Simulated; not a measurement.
**How the band gap of BBi (model structure, from the wurtzite type, P6₃mc, No. 186) moves with the method**

No measured value is used here.

| level (code) | value (eV) |
|---|---|
| LDA | 0.15 |
| PBE+SOC | 0.01 (direct) |
| PBEsol+SOC | 0.03 |
| r²SCAN+SOC | 0.08 (direct) |
| HSE06 | 0.64 |
| G0W0@PBEsol | 0.37 ± 0.05 |

Computed values are for a static lattice. Levels without +SOC have no spin–orbit coupling; where heavier elements are present it shifts gaps, mostly down, and can invert bands.  A ± on a computed value is a rough bar: the spread of its extrapolation, a floor set from checks against published values, or a statistical error. LDA, r²SCAN+SOC, HSE06: the gap is read on the k mesh or supercell of the run alone and can be too large. G0W0@PBEsol: filled d or f shells below the valence bands can shift G0W0 gaps through exchange with them, which wasn't tested here. G0W0@PBEsol: a quasiparticle level at a band edge is in doubt. Values are at the PBEsol cell. Cutoffs and k meshes differ between the levels. The program's density-functional and Hartree–Fock values are scalar-relativistic unless marked +SOC, with PAW data made under PBE.

A model structure was made by putting elements into a prototype or built by hand; it is no filed structure, need not be a known phase, and can be a saddle point held by its symmetry.

The program is an electronic-structure code.
